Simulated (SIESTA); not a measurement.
SIESTA 5.4.2, DFT, PBE, numerical atomic orbitals DZP, PseudoDojo PBE standard norm-conserving (rewritten from UPF to PSML): KNbO3 (from the phase in space group 99, mp-4342) (O3KNb), 5 atoms. Basis and mesh were picked for this test and aren't claimed converged.

| Quantity | Result |
|---|---|
| cell | 4.01, 4.01, 4.11 Å; 90, 90, 90° |
| task | scf |
| k mesh | 4×4×4 |
| PAO.BasisSize | DZP |
| PAO.EnergyShift | 0.01 Ry |
| MeshCutoff | 300 Ry |
| ElectronicTemperature | 300 K |
| MaxSCFIterations | 200 |
| SCF.DM.Tolerance | 0.0001 |
| Diag.ParallelOverK | true |
| SolutionMethod | diagon (default) |
| Diag.Algorithm | Divide-and-Conquer (default) |
| SCF.H.Tolerance | 0.001 eV (default) |
| k-points | 44 |
| basis orbitals | 67 |
| electrons | 40 |
| real-space mesh | 48×48×48 |

Settings of this run: SCF.Mixer.Method = Pulay, SCF.Mixer.Weight = 0.01, SCF.Mixer.History = 6, SCF.Mixer.Restart = 0, SCF.Mix = Hamiltonian, SCF.Mixer.Variant = stable; 2 ranks.

| iteration | FreeEng (eV) | dDmax | dHmax (eV) |
|---|---|---|---|
| 1 | -3848.599625 | 0.655971 | 17.560422 |
| 2 | -3849.376393 | 0.007871 | 17.204311 |
| 3 | -3864.103946 | 0.312573 | 4.501483 |
| 4 | -3861.794699 | 0.178413 | 9.268852 |
| 5 | -3863.045269 | 0.095431 | 6.187327 |
| 6 | -3863.674045 | 0.178225 | 4.164748 |
| 7 | -3864.567196 | 0.059445 | 3.825785 |
| 8 | -3865.224266 | 0.025794 | 2.123934 |
| 9 | -3865.427477 | 0.017675 | 0.952587 |
| 10 | -3865.266182 | 0.061509 | 2.117439 |
| 11 | -3865.466605 | 0.043718 | 0.031029 |
| 12 | -3865.466608 | 0.000556 | 0.022853 |
| 13 | -3865.461970 | 0.006285 | 0.305842 |
| 14 | -3865.466659 | 0.005816 | 0.004763 |
| 15 | -3865.466660 | 0.000088 | 0.002561 |
| 16 | -3865.466659 | 0.000266 | 0.005150 |
| 17 | -3865.466661 | 0.000103 | 0.002049 |
| 18 | -3865.466661 | 0.000022 | 0.001965 |
| 19 | -3865.466661 | 0.000072 | 0.001816 |
| 20 | -3865.466661 | 0.000013 | 0.001786 |
| 21 | -3865.466661 | 0.000137 | 0.001482 |
| 22 | -3865.466661 | 0.000012 | 0.001444 |
| 23 | -3865.466661 | 0.000098 | 0.001980 |
| 24 | -3865.466661 | 0.000127 | 0.000398 |
| 25 | -3865.466661 | 0.000002 | 0.000389 |

It converged after 25 SCF iterations.

The cycle is slow. Which setting should be changed?

Several could match; the one computed here: SCF.Mixer.Weight = 0.35 (10 SCF iterations) or SCF.Mixer.Weight = 0.25 (11 SCF iterations) or SCF.Mixer.Weight = 0.5 (11 SCF iterations) or SCF.Mixer.Weight = 0.8 (11 SCF iterations), all else kept. The other changes of this size gave: SCF.Mixer.Weight = 0.15 (15); SCF.Mixer.Weight = 0.02 (18). The first change moves the result by: energy equal as printed, forces (largest component) 0.18 meV/Å, pressure under 0.001 GPa. Counts are of single runs.
